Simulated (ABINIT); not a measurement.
**Worked example: self-consistent single point of SrO (Fm-3m, 2 atoms in the cell) in ABINIT**

Level of theory: PBEsol, norm-conserving pseudopotentials (PseudoDojo nc-sr-04 PBEsol standard) (plane waves; ABINIT).

Input:

```
# SrO, PseudoDojo nc-sr-04 PBEsol standard
pp_dirpath "./"
pseudos "Sr.upf, O.upf"
acell 6.8605139473 6.8605139473 6.8605139473
rprim
        -0.0000000000    0.7071067812    0.7071067812
         0.7071067812   -0.0000000000    0.7071067812
         0.7071067812    0.7071067812   -0.0000000000
natom 2
ntypat 2
znucl 38 8
typat 1 2
xred
         0.0000000000    0.0000000000    0.0000000000
         0.5000000000    0.5000000000    0.5000000000
ecut 1143 eV
occopt 3
tsmear 0.05 eV
nband 13
kptopt 1
ngkpt 6 6 6
nshiftk 1
shiftk 0 0 0
nstep 100
tolvrs 1.0e-10
prtwf 0
prtden 0
enunit 2
```

Output, abridged:

```
 Symmetries : space group Fm -3 m (#225); Bravais cF (face-center cubic)

 -outvars: echo values of preprocessed input variables --------
            acell      6.8605139473E+00  6.8605139473E+00  6.8605139473E+00 Bohr
             ecut      4.20044789E+01 Hartree
           enunit           2
              ixc     -116133
         kptrlatt        6    0    0      0    6    0      0    0    6
          kptrlen      4.11630837E+01
            natom           2
            nband          13
            ngfft          45      45      45
             nkpt          16
            nstep         100
             nsym          48
           ntypat           2
           occopt           3
            rprim     -0.0000000000E+00  7.0710678120E-01  7.0710678120E-01
                       7.0710678120E-01 -0.0000000000E+00  7.0710678120E-01
                       7.0710678120E-01  7.0710678120E-01 -0.0000000000E+00
          spgroup         225
           tolvrs      1.00000000E-10
           tsmear      1.83746627E-03 Hartree
            typat      1  2
             xred      0.0000000000E+00  0.0000000000E+00  0.0000000000E+00
                       5.0000000000E-01  5.0000000000E-01  5.0000000000E-01
            znucl       38.00000    8.00000

== DATASET  1 ==================================================================

 Real(R)+Recip(G) space primitive vectors, cartesian coordinates (Bohr,Bohr^-1):
 R(1)=  0.0000000  4.8511159  4.8511159  G(1)= -0.1030691  0.1030691  0.1030691
 R(2)=  4.8511159  0.0000000  4.8511159  G(2)=  0.1030691 -0.1030691  0.1030691
 R(3)=  4.8511159  4.8511159  0.0000000  G(3)=  0.1030691  0.1030691 -0.1030691
 Unit cell volume ucvol=  2.2832578E+02 bohr^3
 Angles (23,13,12)=  6.00000000E+01  6.00000000E+01  6.00000000E+01 degrees

 getcut: wavevector=  0.0000  0.0000  0.0000  ngfft=  45  45  45
         ecut(hartree)=     42.004   => boxcut(ratio)=   2.19828

12 -116133 2 -1 1834                          pspcod,pspxc,lmax,lloc,mmax
     nproj     2     2     2

12 -116133 2 -1 936                           pspcod,pspxc,lmax,lloc,mmax
     nproj     2     2     1

   2.99097831E+02                                ecore*ucvol(ha*bohr**3)

_setup2: Arith. and geom. avg. npw (full set) are    2968.764    2968.743

--- !BeginCycle
solver: {iscf: 7, nstep: 100, nline: 4, wfoptalg: 0, }
tolerances: {tolvrs: 1.00E-10, }
...

     iter   Etot(hartree)      deltaE(h)  residm     vres2
 ETOT  1  -50.619327180259    -5.062E+01 8.317E-02 1.319E+03
 ETOT  2  -50.290039743284     3.293E-01 1.471E-02 3.278E+03
 ETOT  3  -50.796559444477    -5.065E-01 7.868E-03 8.517E+01
 ETOT  4  -50.809617918326    -1.306E-02 2.497E-03 1.982E+00
 ETOT  5  -50.809467192028     1.507E-04 1.079E-03 2.051E+00
 ETOT  6  -50.809759087536    -2.919E-04 1.155E-03 2.362E-01
 ETOT  7  -50.809791534611    -3.245E-05 5.967E-04 6.422E-04
 ETOT  8  -50.809791554626    -2.001E-08 6.332E-04 1.925E-04
 ETOT  9  -50.809791589862    -3.524E-08 2.415E-04 2.382E-06
 ETOT 10  -50.809791590281    -4.192E-10 2.262E-04 9.638E-09
 ETOT 11  -50.809791590282    -1.535E-12 7.753E-05 4.982E-12

 At SCF step   11       vres2   =  4.98E-12 < tolvrs=  1.00E-10 =>converged.

 Cartesian components of stress tensor (hartree/bohr^3)
  sigma(1 1)=  2.84630546E-05  sigma(3 2)=  0.00000000E+00
  sigma(2 2)=  2.84630546E-05  sigma(3 1)=  0.00000000E+00
  sigma(3 3)=  2.84630546E-05  sigma(2 1)=  0.00000000E+00

 ----iterations are completed or convergence reached----

 reduced coordinates (array xred) for    2 atoms
       0.000000000000      0.000000000000      0.000000000000
       0.500000000000      0.500000000000      0.500000000000
 cartesian forces (eV/Angstrom) at end:
    1     -0.00000000000000    -0.00000000000000    -0.00000000000000
    2     -0.00000000000000    -0.00000000000000    -0.00000000000000
 frms,max,avg= 0.0000000E+00 0.0000000E+00   0.000E+00  0.000E+00  0.000E+00 e/A
 length scales=  6.860513947300  6.860513947300  6.860513947300 bohr
              =  3.630427620125  3.630427620125  3.630427620125 angstroms
 Fermi (or HOMO) energy (hartree) =   0.27329   Average Vxc (hartree)=  -0.38738
 Eigenvalues (hartree) for nkpt=  16  k points:
 kpt#   1, nband= 13, wtk=  0.00463, kpt=  0.0000  0.0000  0.0000 (reduced coord)
  -0.97315   -0.34017   -0.29856   -0.29856   -0.29856    0.20879    0.20879    0.20879
   0.35182    0.43768    0.43768    0.43768    0.51886
      occupation numbers for kpt#   1
   2.00000    2.00000    2.00000    2.00000    2.00000    2.00000    2.00000    2.00000
   0.00000    0.00000    0.00000    0.00000    0.00000
 prteigrs : prtvol=0 or 1, do not print more k-points.

 Fermi (or HOMO) energy (eV) =   7.43673   Average Vxc (eV)= -10.54121
 Eigenvalues (   eV  ) for nkpt=  16  k points:
 kpt#   1, nband= 13, wtk=  0.00463, kpt=  0.0000  0.0000  0.0000 (reduced coord)
 -26.48065   -9.25656   -8.12433   -8.12433   -8.12433    5.68134    5.68134    5.68134
   9.57350   11.91000   11.91000   11.91000   14.11880
 prteigrs : prtvol=0 or 1, do not print more k-points.

--- !EnergyTerms
comment             : Components of total free energy in Hartree
kinetic             :  2.02355515936721E+01
hartree             :  8.23732785490140E+00
xc                  : -1.25125003901839E+01
Ewald energy        : -3.88729726532048E+01
psp_core            :  1.30996082125153E+00
local_psp           : -3.18038232461725E+01
non_local_psp       :  2.59666442945363E+00
internal            : -5.08097915902825E+01
'-kT*entropy'       :  1.03731040955740E-15
total_energy        : -5.08097915902825E+01
total_energy_eV     : -1.38260474280978E+03
band_energy         : -3.40834641208490E+00
...

-Cartesian components of stress tensor (GPa)         [Pressure= -8.3741E-01 GPa]
- sigma(1 1)=  8.37411836E-01  sigma(3 2)=  0.00000000E+00
- sigma(2 2)=  8.37411836E-01  sigma(3 1)=  0.00000000E+00
- sigma(3 3)=  8.37411836E-01  sigma(2 1)=  0.00000000E+00

 Calculation completed.
```

The run converged in 11 iterations.

The starting cell has typed, rounded lattice constants, without a prior relaxation at this level. Its lattice was rescaled by up to half a per cent.
